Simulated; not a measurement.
Calculation: PBE (plane waves to 420 eV, PAW).

Plane-averaged electrostatic potential energy along the normal, in eV from the Fermi level, for H on the 1x1 (0001) surface of TiB2 (cut with top plane 2 B), one in a 2x2 cell, started at the site 'top B':

(z (Å), V (eV)): (5.51, 6.04); (5.80, 6.04); (6.09, 6.03); (6.38, 6.03); (6.67, 6.03); (6.96, 6.02); (7.25, 6.01); (7.54, 5.97); (7.83, 5.88); (8.12, 5.65); (8.41, 5.11); (8.70, 3.82); (8.99, 0.91); (9.28, -6.32); (9.57, -14.34); (9.86, -15.45); (10.15, -9.72); (10.44, -5.83); (10.73, -8.19); (11.02, -10.84); (11.31, -11.49); (11.60, -9.68); (11.89, -6.26); (12.18, -4.55); (12.47, -9.97); (12.76, -16.42); (13.05, -15.88); (13.34, -9.00); (13.63, -4.83); (13.92, -7.30); (14.21, -10.49); (14.50, -11.74); (14.79, -10.51); (15.08, -7.33); (15.37, -4.88); (15.66, -9.07); (15.95, -15.92); (16.24, -16.41); (16.53, -9.95); (16.82, -4.63); (17.11, -6.42); (17.40, -9.79); (17.69, -11.52); (17.98, -10.79); (18.27, -8.09); (18.56, -5.79); (18.85, -9.77); (19.14, -15.42); (19.43, -14.28); (19.72, -6.33); (20.01, 0.74); (20.30, 3.32); (20.59, 4.09); (20.88, 4.89); (21.17, 5.37); (21.46, 5.54); (21.75, 5.61); (22.04, 5.63); (22.33, 5.64); (22.62, 5.65); (22.91, 5.65); (23.20, 5.65); (23.49, 5.65); (23.78, 5.65); (24.07, 5.65); (24.36, 5.65); (24.65, 5.65); (24.94, 5.65)

Slab: 45 atoms, 9.5 Å thick at the start under the adsorbate (thin: gaps and levels are the slab's own); k 5x5x1, smearing 0.1 eV, dipole-corrected; 20 atoms held, the rest relaxed; held to the start's symmetry, so lower structures may exist; no spin, no spin-orbit, no U, no dispersion correction. At the end it is bonded to B. In PBE it is, or lies within 0.03 eV of, the lowest of the starts that converged.

Question: The surface cell has an area of 31.85 Å². What dipole along the normal does the step between the two vacuum levels imply?

Answer: the top vacuum level lies 0.38 eV below the bottom one; p = −ε₀ A ΔV (ε₀ = 0.005526 e/(V·Å)) gives 0.07 e·Å a cell.
